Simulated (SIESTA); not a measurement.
SIESTA run on HgTe (R3m, 2 atoms in the cell): self-consistent single point.

Method: SIESTA 5.4.2 with GGA PBEsol, numerical atomic orbitals DZ, PseudoDojo PBEsol standard norm-conserving potentials (rewritten from UPF to PSML).

The change in words: lattice scaled by 0.98; PAO.BasisSize: TZP → DZ. Reference geometry:
```yaml
crystal:
  lattice:
    - [0.00000, 3.21385, 3.21385]
    - [3.21385, 0.00000, 3.21385]
    - [3.21385, 3.21385, 0.00000]
  atoms:
    - { symbol: Hg, position: [0.00449, 0.00449, 0.00449] }
    - { symbol: Te, position: [0.25000, 0.25000, 0.25000] }
```

Reference input (self-consistent single point, DFT, GGA PBEsol, numerical atomic orbitals TZP, PseudoDojo PBEsol standard norm-conserving potentials (rewritten from UPF to PSML)): XC.functional = GGA; XC.authors = PBEsol; potentials = PseudoDojo PBEsol standard; PAO.BasisSize = TZP; PAO.EnergyShift = 0.01 Ry; MeshCutoff = 350 Ry; kgrid.MonkhorstPack = 3 3 3; OccupationFunction = FD; ElectronicTemperature = 116.05 K; MaxSCFIterations = 150; SCF.Mixer.Method = Pulay; SCF.Mixer.Weight = 0.25. This run's input differs from it in these lines:

```diff
@@ -12,5 +12,5 @@
 %block LatticeVectors
-     0.000000000    3.213850000    3.213850000
-     3.213850000    0.000000000    3.213850000
-     3.213850000    3.213850000    0.000000000
+     0.000000000    3.149573000    3.149573000
+     3.149573000    0.000000000    3.149573000
+     3.149573000    3.149573000    0.000000000
 %endblock LatticeVectors
@@ -24,3 +24,3 @@
 XC.authors                   PBEsol
-PAO.BasisSize                TZP
+PAO.BasisSize                DZ
 PAO.EnergyShift              0.01 Ry
```

Output (repeated stretches shortened):

```
        iscf     Eharris(eV)        E_KS(eV)     FreeEng(eV)     dDmax    Ef(eV) dHmax(eV)
   scf:    1    -7345.036523    -7357.653276    -7357.653293  1.793459  1.291937 28.859292
   scf:    2    -7377.982841    -7369.188791    -7369.188791  0.977207 -0.529466 12.164505
   scf:    3    -7372.511361    -7371.274502    -7371.274502  0.586331 -1.204624  1.689563
   scf:    4    -7371.263070    -7371.268852    -7371.268852  0.008496 -1.190975  1.834691
   scf:    5    -7371.318332    -7371.302610    -7371.302615  0.148279 -1.519936  0.127206
   scf:    6    -7371.303006    -7371.302851    -7371.302856  0.006385 -1.514612  0.016249
   scf:    7    -7371.302863    -7371.302858    -7371.302862  0.001427 -1.515206  0.007706
   scf:    8    -7371.302855    -7371.302858    -7371.302862  0.000949 -1.514388  0.009007
   scf:    9    -7371.302859    -7371.302859    -7371.302863  0.000531 -1.514834  0.000256
mix: Pulay -- inversion failed, > SVD [rank/size] 3 / 7
   scf:   10    -7371.302859    -7371.302859    -7371.302863  0.000015 -1.514823  0.000005
SCF Convergence by DM+H criterion
max |DM_out - DM_in|         :     0.0000146557
max |H_out - H_in|      (eV) :     0.0000045829
SCF cycle converged after 10 iterations

Using DM_out to compute the final energy and forces

siesta: E_KS(eV) =            -7371.3029

siesta: E_KS - E_eggbox =     -7371.3029

siesta: Atomic forces (eV/Ang):
     1   -0.195107   -0.195107   -0.195107
     2    0.198695    0.198695    0.198695
   Tot    0.003588    0.003588    0.003588
   Max    0.198695
   Res    0.196909    sqrt( Sum f_i^2 / 3N )
   Max    0.198695    constrained

Stress tensor Voigt[x,y,z,yz,xz,xy] (kbar):      -82.21      -82.21      -82.21       -7.04       -7.04       -7.04
(Free)E + p*V (eV/cell)    -7368.0968
Target enthalpy (eV/cell)    -7371.3029

siesta: Program's energy decomposition (eV):
siesta: FreeEng =     -7371.302863

   [... lines left out ...]
siesta:    -0.051309   -0.004393   -0.004393
siesta:    -0.004393   -0.051309   -0.004393
siesta:    -0.004393   -0.004393   -0.051309

siesta: Cell volume =         62.486332 Ang**3

siesta: Pressure (static):
siesta:                Solid            Molecule  Units
siesta:           0.00055882          0.00050575  Ry/Bohr**3
siesta:           0.05130892          0.04643574  eV/Ang**3
siesta:          82.20595169         74.39825610  kBar
```

The run converged in 10 iterations. Against the reference run the pressure goes from -0.29 to 8.22 GPa, the largest force goes from 0.278 to 0.344 eV/Å and the spacing between the highest filled and lowest empty levels on the mesh goes from 0.278 to 0.167 eV. That spacing is no band gap of the material: undistorted zincblende HgTe is a zero-gap semimetal, while here the k-mesh is coarse (3 × 3 × 3) and a displaced atom lowers the symmetry.

The starting cell has typed, rounded lattice constants, without a prior relaxation at this level. Its lattice was rescaled by up to half a per cent. One atom was moved a little off its site on purpose. For this run, on top of that: lattice scaled by 0.98. Spin-orbit coupling is off. Values carry the incompleteness of an atom-centred basis.
